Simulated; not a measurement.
Starting geometry of a relaxation of a model of amorphous hafnium silicate (Hf$_{14}$O$_{35}$Si$_{4}$), as a machine-learned potential (CHGNet) left it. It is a model cell: composition and starting density were chosen by hand, and all elements were melted together. Formal charges leave 2 electrons over.

```yaml
crystal:
  lattice:
    - [8.91219, 0.00000, 0.00000]
    - [0.00000, 8.91219, 0.00000]
    - [0.00000, 0.00000, 8.91219]
  atoms:
    - { symbol: Hf, position: [0.85164, 0.50930, 0.66568] }
    - { symbol: Hf, position: [0.56055, 0.36809, 0.36153] }
    - { symbol: Hf, position: [0.35334, 0.12130, 0.54022] }
    - { symbol: Hf, position: [0.12109, 0.97741, 0.04481] }
    - { symbol: Hf, position: [0.24868, 0.80392, 0.33082] }
    - { symbol: Hf, position: [0.64527, 0.21254, 0.71614] }
    - { symbol: Hf, position: [0.23148, 0.27974, 0.84987] }
    - { symbol: Hf, position: [0.41516, 0.88770, 0.88509] }
    - { symbol: Hf, position: [0.51158, 0.71293, 0.57761] }
    - { symbol: Hf, position: [0.19038, 0.63189, 0.76189] }
    - { symbol: Hf, position: [0.25442, 0.38768, 0.17281] }
    - { symbol: Hf, position: [0.50775, 0.49999, 0.96418] }
    - { symbol: Hf, position: [0.95520, 0.62067, 0.26202] }
    - { symbol: Hf, position: [0.98787, 0.11954, 0.52923] }
    - { symbol: O, position: [0.26152, 0.05112, 0.85741] }
    - { symbol: O, position: [0.58003, 0.17497, 0.49712] }
    - { symbol: O, position: [0.86391, 0.88743, 0.93105] }
    - { symbol: O, position: [0.15000, 0.20735, 0.06154] }
    - { symbol: O, position: [0.72282, 0.32358, 0.22369] }
    - { symbol: O, position: [0.18132, 0.97996, 0.46665] }
    - { symbol: O, position: [0.52622, 0.74238, 0.03963] }
    - { symbol: O, position: [0.20044, 0.79431, 0.91595] }
    - { symbol: O, position: [0.83967, 0.28376, 0.61447] }
    - { symbol: O, position: [0.34033, 0.27444, 0.35772] }
    - { symbol: O, position: [0.45876, 0.93306, 0.65774] }
    - { symbol: O, position: [0.98946, 0.73053, 0.70977] }
    - { symbol: O, position: [0.92988, 0.55741, 0.46695] }
    - { symbol: O, position: [0.86910, 0.14843, 0.03978] }
    - { symbol: O, position: [0.15937, 0.21667, 0.62742] }
    - { symbol: O, position: [0.67898, 0.41432, 0.82618] }
    - { symbol: O, position: [0.96181, 0.17356, 0.32058] }
    - { symbol: O, position: [0.74120, 0.66494, 0.22392] }
    - { symbol: O, position: [0.49404, 0.78885, 0.34907] }
    - { symbol: O, position: [0.61064, 0.51350, 0.52357] }
    - { symbol: O, position: [0.41866, 0.29634, 0.00422] }
    - { symbol: O, position: [0.19226, 0.59300, 0.26424] }
    - { symbol: O, position: [0.04004, 0.83489, 0.21669] }
    - { symbol: O, position: [0.42318, 0.27170, 0.71055] }
    - { symbol: O, position: [0.71442, 0.72323, 0.70749] }
    - { symbol: O, position: [0.26333, 0.50039, 0.94855] }
    - { symbol: O, position: [0.31085, 0.93531, 0.15001] }
    - { symbol: O, position: [0.43471, 0.65874, 0.79019] }
    - { symbol: O, position: [0.83880, 0.99405, 0.65227] }
    - { symbol: O, position: [0.61622, 0.04735, 0.89377] }
    - { symbol: O, position: [0.28488, 0.68483, 0.54774] }
    - { symbol: O, position: [0.46592, 0.49510, 0.19583] }
    - { symbol: O, position: [0.99087, 0.42074, 0.15078] }
    - { symbol: O, position: [0.05043, 0.45095, 0.76937] }
    - { symbol: O, position: [0.68185, 0.95193, 0.17336] }
    - { symbol: Si, position: [0.89026, 0.26941, 0.18279] }
    - { symbol: Si, position: [0.60727, 0.78283, 0.20091] }
    - { symbol: Si, position: [0.85033, 0.83981, 0.74880] }
    - { symbol: Si, position: [0.74970, 0.01087, 0.01566] }
```

These are PBE, scalar-relativistic without spin-orbit coupling (plane waves to 420 eV, PAW) values and carry that method's errors. Sampling: the zone centre alone; Fermi-Dirac width 0.02 eV; no spin polarisation. The cell may change its shape at fixed volume.

Bonds are counted up to Hf-Hf 3.34 Å, Hf-O 2.68 Å, Hf-Si 2.89 Å, O-O 1.58 Å, O-Si 2.12 Å, Si-Si 2.60 Å. Two cations that share two anions don't count as bonded, nor two that share one unless they lie closer than Hf-Hf 3.25 Å, Hf-Si 2.81 Å, Si-Si 2.38 Å.

**Question.** What does the relaxation do?

**Answer.** The energy falls by 25 meV/atom in 23 steps, and the largest force component goes from 0.68 to 0.021 eV/Å. Self-consistency was reached. Stress components of up to 2.1 GPa stay. Mean coordination at one set of cut-offs (metal atoms count anions alone where O, N, F or Cl are present): Hf 6.07 to 6.00, O 2.89 to 2.89, Si 4.00 to 4.25. A later run seeded with moments lost them.

**Question.** How do the atoms move (Å, apart from the cell's own change and a common shift)?

**Answer.** 
```tsv
atom	dx	dy	dz
O40	-0.22	0.26	0.32
O19	0.20	-0.15	-0.31
Si50	0.32	-0.10	-0.18
O28	0.15	-0.33	-0.04
O18	-0.30	0.15	0.08
O17	-0.23	-0.24	-0.01
Hf2	0.17	-0.06	-0.22
O15	0.02	0.20	0.18
O22	-0.10	0.23	-0.07
O42	-0.06	0.23	0.09
O47	0.05	0.09	0.22
O34	-0.08	-0.11	-0.19
Hf12	-0.17	0.02	-0.16
O36	0.00	0.00	0.23
O24	0.19	-0.06	-0.09
Hf7	0.02	0.19	-0.09
O16	0.18	-0.02	-0.09
O38	0.06	-0.19	-0.07
Hf9	-0.04	-0.19	-0.01
O35	-0.18	0.06	-0.01
O37	-0.03	0.05	0.14
O23	0.14	0.02	0.03
Hf1	0.06	-0.04	0.12
O30	-0.09	-0.02	-0.11
O27	-0.09	0.09	0.06
Si52	-0.09	-0.09	-0.02
Hf10	0.03	0.04	0.12
Hf6	0.05	-0.05	-0.10
O45	-0.04	0.09	0.08
O26	-0.05	-0.09	0.05
O39	-0.04	-0.04	-0.10
Hf3	0.11	0.00	-0.04
O49	-0.10	-0.04	0.03
Hf14	0.11	-0.01	0.02
O46	0.02	-0.02	-0.10
O31	0.06	-0.08	-0.01
O48	0.02	-0.01	0.10
Hf8	-0.01	0.10	-0.01
Hf11	-0.05	0.07	0.06
O20	0.08	0.03	0.05
O44	0.02	0.09	0.02
Si53	-0.03	-0.09	-0.01
O33	-0.07	-0.06	0.00
O21	0.04	0.06	-0.04
Hf5	-0.03	-0.01	0.07
Hf4	-0.02	0.06	0.05
Si51	-0.04	-0.05	-0.04
Hf13	0.01	0.05	0.04
O25	0.05	0.01	-0.04
O43	0.04	-0.02	0.03
O29	0.04	0.02	-0.03
O32	-0.02	-0.05	0.00
O41	-0.03	0.02	0.02
```
